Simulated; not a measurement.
The decay constant κ of evanescent states in the gap governs leakage through a thin film.

Given:

```xyz
8
Lattice="3.8760 0.0000 0.0000 0.0000 4.4314 0.0000 0.0000 0.0000 10.9575" Properties=species:S:1:pos:R:3 pbc="T T T"
Ge     2.9070     3.9256     1.3494
Ge     0.9690     0.5058     9.6081
Ge     0.9690     1.7099     4.1294
Ge     2.9070     2.7215     6.8281
Se     2.9070     2.2239     9.3642
Se     0.9690     2.2075     1.5933
Se     0.9690     4.4396     7.0720
Se     2.9070    -0.0082     3.8854
```

Space group of this cell: Pnma. The cell was relaxed by PBE-D3(BJ); by PBEsol its mean pressure is -2.2 GPa.

Transport runs along the normal of the first two printed cell vectors.

The gap is the functional's own. No spin-orbit coupling. Mid-gap values are interpolated on the energy grid.

Task: Give the band gap and the smallest decay constant κ at mid-gap that the program with PBEsol yields.

Result: Gap 0.71 eV on a 8×8×4 mesh; κ = 0.077 1/Å, at (0.000, 0.125) of the in-plane reciprocal vectors. At the zone centre, at the nearest computed energy, the slowest state has κ = 0.08 1/Å.
